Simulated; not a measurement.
The parent structure is FeCo in the CsCl type structure (space group Pm-3m, No. 221; ferromagnetic; relaxed with 0.1 eV smearing).

```cif
data_CoFe
_chemical_formula_sum 'Fe1 Co1'
_space_group_name_H-M_alt 'Pm-3m'
_space_group_IT_number 221
_space_group_name_Hall '-P 4 2 3'
_cell_length_a 2.83724
_cell_length_b 2.83724
_cell_length_c 2.83724
_cell_angle_alpha 90.000
_cell_angle_beta 90.000
_cell_angle_gamma 90.000
loop_
_atom_site_label
_atom_site_type_symbol
_atom_site_symmetry_multiplicity
_atom_site_Wyckoff_symbol
_atom_site_fract_x
_atom_site_fract_y
_atom_site_fract_z
_atom_site_occupancy
Fe1 Fe 1 a 0.00000 0.00000 0.00000 1
Co1 Co 1 b 0.50000 0.50000 0.50000 1
```

Level of theory: r2SCAN, scalar-relativistic without spin-orbit coupling.

Before the change:

```
Property                     Value
-------------------  -------------
Magnetic state       ferromagnetic
Pressure                   0.0 GPa
Largest site moment        3.08 μB
Band gap                      zero
```

Now apply this change: every lattice vector is shortened by 0.27 %, atoms relaxed at fixed cell.

Problem. How does this affect the magnetic state, pressure, energy relative to the base, largest site moment and band gap?

Solution. The magnetic state stays ferromagnetic; the pressure goes from zero to 1.6 GPa; the energy rises by 0.5 meV/atom; the largest site moment stays essentially unchanged (3.08 μB against 3.07 μB); the band gap is still zero.

Other magnetic orders, which the real material may have, were not ruled out. The cells carry an imposed strain or load. Whether these cells are dynamically stable was not tested.
